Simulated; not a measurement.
A structure of tetragonal BaTiO3 (0 0 1) on germanium (0 0 1) (film strained to the substrate, started from cuts of the bulks and a machine-learned relaxation; slabs Ge12 and Ba3Ti3O9, both stoichiometric) off equilibrium:

```xyz
27
Lattice="4.0729 0.0000 -0.0025 0.0000 4.0729 -0.0008 -0.6986 -1.3634 31.5886" Properties=species:S:1:pos:R:3 pbc="T T T"
Ge    -0.1207     0.0267     2.9875
Ge     1.9136    -0.3550     1.6252
Ge     1.9723     2.0514     5.8172
Ge    -0.0712     2.0650     4.4001
Ge    -0.0006    -0.0011     8.6724
Ge     2.0323     0.0133     7.2413
Ge     2.0348     2.0203    11.5317
Ge    -0.0015     2.0338    10.1013
Ge    -0.0186    -0.0311    14.3870
Ge     2.0199    -0.0176    12.9593
Ge     1.9276     2.1254    17.1906
Ge    -0.1055     2.0060    15.7848
Ba     2.7745     3.0976    21.8268
Ti     0.7827     1.1065    19.9455
O      0.6606     0.9853    21.7946
O      0.6364     2.9209    19.7861
O      2.6122     0.9464    19.7989
Ba     2.7842    -0.9533    25.9352
Ti     0.7899     1.1204    23.9598
O      0.6769     1.0085    25.8333
O      0.6656    -1.0832    23.8447
O      2.6612     0.9935    23.8440
Ba     2.8194    -0.9022    29.9975
Ti     0.7993     1.1438    28.0202
O      0.6843     1.0184    29.8512
O      0.6951    -1.0431    27.9241
O      2.6934     1.0350    27.9234
```

Calculation: PBE (plane waves to 420 eV, PAW). Scalar-relativistic, without spin–orbit coupling; the runs are not spin-polarised. Its k-point mesh 6×6×1, Fermi–Dirac width 0.05 eV.

Task: What forces act on the atoms (eV/Å, in the order given), and what is the pressure?

Result: 
| atom | Fx | Fy | Fz |
|---|---|---|---|
| Ge1 | 0.032 | 0.104 | 0.017 |
| Ge2 | 0.012 | 0.024 | -0.283 |
| Ge3 | 0.014 | -0.007 | 0.063 |
| Ge4 | 0.033 | -0.098 | 0.159 |
| Ge5 | -0.019 | 0.014 | 0.015 |
| Ge6 | -0.049 | -0.011 | 0.020 |
| Ge7 | -0.025 | 0.013 | -0.027 |
| Ge8 | -0.027 | -0.017 | 0.001 |
| Ge9 | -0.007 | 0.040 | -0.160 |
| Ge10 | -0.012 | -0.023 | -0.038 |
| Ge11 | 0.147 | 0.154 | 0.392 |
| Ge12 | -0.065 | -0.127 | 0.042 |
| Ba13 | -0.063 | -0.072 | -0.045 |
| Ti14 | -0.115 | -0.033 | 0.747 |
| O15 | 0.019 | 0.000 | -0.381 |
| O16 | -0.064 | 0.047 | -0.132 |
| O17 | 0.129 | -0.009 | -0.286 |
| Ba18 | -0.017 | -0.015 | -0.125 |
| Ti19 | 0.161 | 0.159 | 0.193 |
| O20 | 0.001 | 0.004 | -0.115 |
| O21 | 0.017 | -0.106 | -0.005 |
| O22 | -0.105 | 0.019 | -0.013 |
| Ba23 | 0.023 | -0.009 | -0.303 |
| Ti24 | 0.079 | 0.055 | 0.211 |
| O25 | -0.061 | -0.061 | -0.078 |
| O26 | -0.025 | -0.005 | 0.062 |
| O27 | -0.011 | -0.040 | 0.071 |

Pressure: -0.70 GPa.
